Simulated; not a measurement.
# Unnamed-code run on PbO (P4mm, 4 atoms in the cell): self-consistent single point

Computed with PBE (plane waves, PAW; the unnamed code).

Input as run:

Unnamed-code input:
```yaml
crystal:
  lattice:
    - [3.99194000, 0.00000000, 0.00000000]
    - [0.00000000, 3.99194000, 0.00000000]
    - [0.00000000, 0.00000000, 5.03506000]
  atoms:
    - { symbol: Pb, position: [0.50000000, 0.00000000, 0.77493000] }
    - { symbol: Pb, position: [0.00000000, 0.50000000, 0.23500000] }
    - { symbol: O, position: [0.50000000, 0.50000000, 0.00000000] }
    - { symbol: O, position: [0.00000000, 0.00000000, 0.00000000] }
basis:
  ecutwfc: 30.9 Ry
kpoints:
  mp_grid: { grid: [6, 6, 5] }
hamiltonian:
  xc: pbe
  pseudopotentials: { kind: paw }
scf:
  occupations: { method: fermi_dirac, width: 0.0015 Ry }
output:
  forces: true
  eigenvalues: true
  stress: true
```

Output, abridged:

```
WARN dft: RAYON_NUM_THREADS=1 ignored (pool sized by the plan → 1); use --threads N
Pseudopotentials: kind: paw
Pseudopotential: Pb, paw, valence charge 14
Pseudopotential: O, paw, valence charge 6
Crystal: 4 atoms, lattice volume = 80.237 Å³
Basis set: ecut = 420.4159175005146 eV, 1577 PW (Γ), exchange–correlation on 54×54×72 points (8 copies of the dense FFT grid, shifted against one another)
Bands: 24, of which v1, the nominal top of the filled ones, is band 20 counted from 1 (19 counted from 0)
Symmetry: 8 space group operations
Space group: P4mm (ITA 99), of the structure as read, at distance tolerance 4.3e-5 Å
k-points: 30 of 180 (time reversal used)
Initial density: superposition of atomic densities (neutral atoms: chi_scale 0, normalization atom), corrected by the library's trained network
Initial wavefunctions: pseudopotential atomic-orbital guess
Eigensolver: davidson
Functional: x = pbe(κ = 0.804, μ = 0.2195149727645171), c = pbe(β = 0.06672455060314922)
SCF iter   1: F=—  HF=-24947.039261 eV  |F-HF|=—  |Δ(HF+E_count)|=         —  Δρ=1.69e-3  dr2=1.86e-3  ethr=1.77e-3  ⟨swp⟩=6.2  Hψ=3293  notcnv=0
all-band conjugate gradients solve this SCF's bands
preconditioner: auto → Resta (q_TF=auto, 2.429 Å⁻¹)
SCF iter   2: F=—  HF=-24947.040544 eV  |F-HF|=—  |Δ(HF+E_count)|=   1.28e-3  Δρ=8.03e-4  dr2=2.85e-4  ethr=4.65e-6  ⟨swp⟩=2.3  Hψ=1693  notcnv=0
SCF iter   3: F=—  HF=-24947.040711 eV  |F-HF|=—  |Δ(HF+E_count)|=   1.67e-4  Δρ=3.02e-4  dr2=5.19e-5  ethr=7.14e-7  ⟨swp⟩=2.1  Hψ=1190  notcnv=0
SCF iter   4: F=—  HF=-24947.040695 eV  |F-HF|=—  |Δ(HF+E_count)|=   1.52e-5  Δρ=1.20e-4  dr2=8.41e-6  ethr=1.30e-7  ⟨swp⟩=2.0  Hψ=968  notcnv=0
SCF iter   5: F=—  HF=-24947.040698 eV  |F-HF|=—  |Δ(HF+E_count)|=   2.89e-6  Δρ=2.38e-5  dr2=5.59e-7  ethr=2.10e-8  ⟨swp⟩=2.0  Hψ=943  notcnv=0
SCF iter   6: F=-24947.040699 eV  HF=-24947.040699 eV  |F-HF|=6.74e-8  |Δ(HF+E_count)|=   6.43e-7  Δρ=6.28e-6  dr2=5.36e-8  ethr=2.50e-10  ⟨swp⟩=7.1  Hψ=3487  notcnv=0
SCF 1 converged in 6 iterations: F = -24947.040699 eV  dr2 = 5.36e-8
SCF converged after 6 iterations
Free energy (F): -24947.040699 eV
Harris-Foulkes:  -24947.040699 eV  (|F-HF|=6.74e-8)
Internal energy: -24947.040699 eV  (E = F + TS)
E sigma→0 (E₀):  -24947.040699 eV
Fermi energy:    9.116919 eV
--- Per-component energies (eV) ---
  E_band       = -108.311149
  E_kinetic    = 929.508005
  E_local      = -3181.767154  (includes V_loc(G=0)·N_el)
  E_nonlocal   = 798.559100
  E_hartree    = 1271.146084
  E_xc         = -589.002358
  E_vxc        = -453.151468  (∫ρ·V_xc dr)
  E_paw        = -21129.384437  (= ΣΔE_a)
  E_vpaw       = -743.750006  (= ΣTr[D̂ρ^β])
  E_aug_tail   = 0.004842  (compensation charges beyond the density's cutoff)
  E_ewald      = -3046.104781
  E_smearing   = -0.000000  (= −TS)
  E_closure    = 0.000000  (closes the sum)
  Σ components = -24947.040699   (vs F -24947.040699, Δ=0.00e0)
--- Forces (eV/Å), atoms counted from 1 ---
  atom   1  Pb     0.00000000     0.00000000    -0.94984137
  atom   2  Pb    -0.00000000     0.00000000     0.51340697
  atom   3  O     -0.00000000     0.00000000     0.21818569
  atom   4  O      0.00000000     0.00000000     0.21818569
  max |Σ_I F_I| component: 6.30e-5 eV/Å
--- Stress (GPa, compression-positive) ---
        5.341038       0.000000       0.000000
        0.000000       5.341038       0.000000
        0.000000       0.000000       5.007116
  P = ⅓ Tr σ = 5.2297 GPa (52.297 kbar)
  The stress holds the Pulay correction. Without it, at fixed plane waves, as pw.x and ABINIT print it: P = 4.9296 GPa
--- Band table (eV; the first three rows and the last of 30) ---
  k-point 0: bands = ["-10.0502", "-9.5294", "-7.5907", "-7.5907", "-7.5286", "-7.5027", "-7.4377", "-7.3494", "-7.3494", "-7.3327", "-7.2996", "-5.9405", "1.2621", "1.9282", "4.0673", "4.0673", "6.6486", "6.6486", "6.6998", "8.4047", "10.7339", [...]
  k-point 1: bands = ["-10.0431", "-9.5249", "-7.5776", "-7.5776", "-7.5162", "-7.5122", "-7.4326", "-7.3653", "-7.3653", "-7.3355", "-7.3048", "-5.9364", "0.5481", "2.8721", "4.1154", "4.1154", "6.6412", "6.6412", "6.6857", "8.2116", "10.4634", [...]
  k-point 2: bands = ["-10.0315", "-9.5176", "-7.5511", "-7.5511", "-7.5275", "-7.4945", "-7.4232", "-7.3966", "-7.3966", "-7.3414", "-7.3143", "-5.9298", "0.0113", "3.8942", "4.1966", "4.1966", "6.6268", "6.6268", "6.6638", "7.6885", "10.2842", [...]
  k-point 29: bands = ["-9.6647", "-9.6647", "-7.4916", "-7.4359", "-7.4287", "-7.3954", "-7.3954", "-7.3799", "-7.3567", "-7.3323", "-6.5137", "-6.5137", "0.1470", "0.2430", "4.5968", "4.5968", "6.2578", "6.4132", "7.2856", "7.3073", "11.5660", [...]
```

The run converged in 6 iterations.

The starting cell has typed, rounded lattice constants, without a prior relaxation at this level. Its lattice was rescaled by up to half a per cent. One atom was moved a little off its site on purpose. Spin-orbit coupling is off. With a pressure of about 5 GPa the cell is away from its equilibrium volume at this level. The unnamed code's pressure includes its estimate of the finite-basis (Pulay) stress.
